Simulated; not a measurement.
Consider MoTe2 in the 2H-MoS2 type structure (space group P6_3/mmc, No. 194; a = 3.4967 Å, c = 13.6973 Å; layered, stacked along the Cartesian z axis).

Method: DFT with PBE-D3(BJ), PAW potentials and a 420 eV plane-wave cutoff, no SOC, earlier PAW set.

Base values:

| Property | Result |
|---|---|
| Band gap | 0.60 eV |

One thing is altered: a free-standing slab of 2 layers (6 atoms, 3 a layer) is cut normal to the stacking axis, with 15 Å of vacuum and the in-plane cell relaxed.

### Question
Predict the new gap character.

### Answer
The gap character amounts to indirect, Γ → K–Γ (44 % along).

### Question
Estimate the effect on the band gap.

### Answer
The band gap increases by 0.224 eV, from 0.60 eV to 0.83 eV.

With Te present, leaving out spin-orbit coupling can change the band edges. No phonon test of stability was made. The program warned that a D3 coordination switch lies within reach, so dispersion energies are less smooth here. Labels are those of the standard path for the cell's own space group.
